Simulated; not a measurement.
System: fluorite HgF₂. Method: PBE (PAW).

Run with plane-wave cutoff 520 eV, scalar-relativistic PAW data made under PBE.

Computed at the level's own relaxed cell.

Task: Predict the equilibrium volume per atom and equilibrium lattice constant a.

Result: 
- equilibrium volume per atom: 14.98 Å³/atom
- equilibrium lattice constant a: 5.644 Å

Note: the volume lies 6 % above that of the published cell.

Spin–orbit coupling is not included; it can shift volumes and moduli of such heavy elements.

Computed values are for the static lattice.
